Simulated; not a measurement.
Start of a relaxation of (ZnTe)6/(CdSe)6 zinc blende (001) superlattice on InP -3.0% (CdSe held in this type, which need not be the stable form):

```
CELL_PARAMETERS angstrom
      4.08831     0.00000     0.00000
      0.00000     4.08831     0.00000
      0.00000     0.00000    38.88021
ATOMIC_POSITIONS crystal
  Zn 0.00000 0.00000 0.00000
  Te 0.50000 0.00000 0.04150
  Zn 0.50000 0.50000 0.08301
  Te 0.00000 0.50000 0.12451
  Zn 0.00000 0.00000 0.16601
  Te 0.50000 0.00000 0.20751
  Zn 0.50000 0.50000 0.24902
  Te 0.00000 0.50000 0.29052
  Zn 0.00000 0.00000 0.33202
  Te 0.50000 0.00000 0.37353
  Zn 0.50000 0.50000 0.41503
  Te 0.00000 0.50000 0.45653
  Cd 0.00000 0.00000 0.49820
  Se 0.50000 0.00000 0.54003
  Cd 0.50000 0.50000 0.58186
  Se 0.00000 0.50000 0.62369
  Cd 0.00000 0.00000 0.66552
  Se 0.50000 0.00000 0.70735
  Cd 0.50000 0.50000 0.74918
  Se 0.00000 0.50000 0.79101
  Cd 0.00000 0.00000 0.83284
  Se 0.50000 0.00000 0.87467
  Cd 0.50000 0.50000 0.91650
  Se 0.00000 0.50000 0.95833
```

Calculation: PBE (plane waves to 420 eV, PAW). No spin–orbit coupling. Its k-point mesh 6×6×1, Fermi–Dirac width 0.01 eV.

Held fixed: cell quantities a, b, angles; free forces relaxed under 0.02 eV/Å.

Q: What does it relax into, and how much energy is released?

A: The energy falls by 0.474 eV, and the end has space group Pmm2, which the start had and the run cannot lower.

```
CELL_PARAMETERS angstrom
      4.08831     0.00000     0.00000
      0.00000     4.08831     0.00000
      0.00000     0.00000    39.97322
ATOMIC_POSITIONS crystal
  Zn 0.00000 0.00000 0.99874
  Te 0.50000 0.00000 0.03996
  Zn 0.50000 0.50000 0.08105
  Te 0.00000 0.50000 0.12223
  Zn 0.00000 0.00000 0.16341
  Te 0.50000 0.00000 0.20459
  Zn 0.50000 0.50000 0.24579
  Te 0.00000 0.50000 0.28697
  Zn 0.00000 0.00000 0.32820
  Te 0.50000 0.00000 0.36935
  Zn 0.50000 0.50000 0.41064
  Te 0.00000 0.50000 0.45145
  Cd 0.00000 0.00000 0.49950
  Se 0.50000 0.00000 0.54160
  Cd 0.50000 0.50000 0.58387
  Se 0.00000 0.50000 0.62595
  Cd 0.00000 0.00000 0.66815
  Se 0.50000 0.00000 0.71025
  Cd 0.50000 0.50000 0.75242
  Se 0.00000 0.50000 0.79453
  Cd 0.00000 0.00000 0.83667
  Se 0.50000 0.00000 0.87879
  Cd 0.50000 0.50000 0.92090
  Se 0.00000 0.50000 0.96336
```
